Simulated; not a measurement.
Response to strain in SrTiO3

Take SrTiO3 in the cubic perovskite structure (space group Pm-3m, No. 221; a = 3.9364 Å) as the base. Axes: x, y, z lie along the cube axes.

Strains are applied to the cell and any free atomic positions relax; under biaxial strain the out-of-plane vector relaxes too.

Method: DFT with PBE, PAW potentials and a 420 eV plane-wave cutoff, no SOC.

Notes on the quantities. energy relative to the base: free energy F; in-plane stress: mean in-plane stress (compression positive).

```json
[
 {"case": "base", "energy relative to the base": "0 meV/atom", "in-plane stress": "–", "volume per atom": "12.20 Å³"},
 {"case": "biaxial strain +0.50 %, plane normal [111], relaxed out of plane", "energy relative to the base": "+0.7 meV/atom", "in-plane stress": "-1.7 GPa", "volume per atom": "12.28 Å³"},
 {"case": "biaxial strain +1.00 %, plane normal [111], relaxed out of plane", "energy relative to the base": "+2.6 meV/atom", "in-plane stress": "-3.4 GPa", "volume per atom": "12.37 Å³"},
 {"case": "biaxial strain +1.50 %, plane normal [111], relaxed out of plane", "energy relative to the base": "+5.9 meV/atom", "in-plane stress": "-5.1 GPa", "volume per atom": "12.46 Å³"},
 {"case": "biaxial strain +2.00 %, plane normal [111], relaxed out of plane", "energy relative to the base": "+10 meV/atom", "in-plane stress": "-6.6 GPa", "volume per atom": "12.55 Å³"},
 {"case": "biaxial strain +2.50 %, plane normal [111], relaxed out of plane", "energy relative to the base": "+16 meV/atom", "in-plane stress": "-8.2 GPa", "volume per atom": "12.63 Å³"}
]
```

No phonon test of stability was made. All final runs are without spin polarisation. Many cubic perovskites are stable only at high temperature; tilts and polar distortions were not tested.
